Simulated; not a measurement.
System: Zn3N2 (Ia-3, No. 206; cell taken from a computed entry). Method: r²SCAN (PAW).

Settings: plane-wave cutoff 560 eV, 8×8×8 k mesh, Fermi–Dirac smearing 0.05 eV, scalar-relativistic PAW data made under PBE.

Cell (relaxed with PBEsol):

```cif
data_N16Zn24
_chemical_formula_sum 'Zn24 N16'
_space_group_name_H-M_alt 'P 1'
_space_group_IT_number 1
_cell_length_a 8.38923
_cell_length_b 8.38923
_cell_length_c 8.38923
_cell_angle_alpha 109.471
_cell_angle_beta 109.471
_cell_angle_gamma 109.471
loop_
_space_group_symop_operation_xyz
  'x, y, z'
loop_
_atom_site_label
_atom_site_type_symbol
_atom_site_fract_x
_atom_site_fract_y
_atom_site_fract_z
_atom_site_occupancy
Zn1 Zn 0.27724 0.02607 0.04870 1
Zn2 Zn 0.72276 0.97393 0.95130 1
Zn3 Zn 0.47738 0.22854 0.45130 1
Zn4 Zn 0.52262 0.77146 0.54870 1
Zn5 Zn 0.22276 0.27146 0.74883 1
Zn6 Zn 0.77724 0.72854 0.25117 1
Zn7 Zn 0.02262 0.47393 0.75117 1
Zn8 Zn 0.97738 0.52607 0.24883 1
Zn9 Zn 0.04870 0.27724 0.02607 1
Zn10 Zn 0.95130 0.72276 0.97393 1
Zn11 Zn 0.45130 0.47738 0.22854 1
Zn12 Zn 0.54870 0.52262 0.77146 1
Zn13 Zn 0.74883 0.22276 0.27146 1
Zn14 Zn 0.25117 0.77724 0.72854 1
Zn15 Zn 0.75117 0.02262 0.47393 1
Zn16 Zn 0.24883 0.97738 0.52607 1
Zn17 Zn 0.02607 0.04870 0.27724 1
Zn18 Zn 0.97393 0.95130 0.72276 1
Zn19 Zn 0.22854 0.45130 0.47738 1
Zn20 Zn 0.77146 0.54870 0.52262 1
Zn21 Zn 0.27146 0.74883 0.22276 1
Zn22 Zn 0.72854 0.25117 0.77724 1
Zn23 Zn 0.47393 0.75117 0.02262 1
Zn24 Zn 0.52607 0.24883 0.97738 1
N1 N 0.73010 0.48010 0.25000 1
N2 N 0.26990 0.51990 0.75000 1
N3 N 0.76990 0.01990 0.75000 1
N4 N 0.23010 0.98010 0.25000 1
N5 N 0.25000 0.73010 0.48010 1
N6 N 0.75000 0.26990 0.51990 1
N7 N 0.75000 0.76990 0.01990 1
N8 N 0.25000 0.23010 0.98010 1
N9 N 0.48010 0.25000 0.73010 1
N10 N 0.51990 0.75000 0.26990 1
N11 N 0.01990 0.75000 0.76990 1
N12 N 0.98010 0.25000 0.23010 1
N13 N 0.50000 0.00000 0.00000 1
N14 N 0.50000 0.50000 0.50000 1
N15 N 0.00000 0.00000 0.50000 1
N16 N 0.00000 0.50000 0.00000 1
```

### Question
Give the computed band gap.

### Answer

- band gap: 0.15 eV (on the SCF k mesh)

Note: cell and atoms aren't relaxed at this level (largest force component 0.04 eV/Å, pressure 1.5 GPa); this cell isn't known to be the ambient phase, and symmetry holds it in the calculation.

Static lattice: no zero-point or thermal effects.
